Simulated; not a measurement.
```yaml
crystal:
  lattice:
    - [4.22716, 0.04227, 0.00000]
    - [0.04227, 4.22716, 0.00000]
    - [0.00000, 0.00000, 4.22716]
  atoms:
    - { symbol: Ba, position: [0.00000, 0.00000, 0.00000] }
    - { symbol: Zr, position: [0.50000, 0.50000, 0.50000] }
    - { symbol: O, position: [0.50000, 0.00000, 0.50000] }
    - { symbol: O, position: [0.00000, 0.50000, 0.50000] }
    - { symbol: O, position: [0.50000, 0.50000, 0.00000] }
```

No spin polarisation.

Level of theory: PBE (plane waves to 420 eV, PAW, no spin-orbit coupling). k-mesh 8×8×8 (Γ-centred); smearing 0.05 eV (Fermi–Dirac).

Task: Predict the gap character, band gap and smallest direct gap.

Result: 
- Gap character = indirect, T → Γ
- Band gap = 3.10 eV
- Smallest direct gap = 3.30 eV

The cells carry an imposed strain or load. Stability against distortions was not tested. The cell was made from BaZrO$_{3}$ in the cubic perovskite structure (space group Pm-3m, No. 221) by this change: tensor shear ε_xy = +1.00 %.

The program is a quantum-chemistry and plane-wave code.
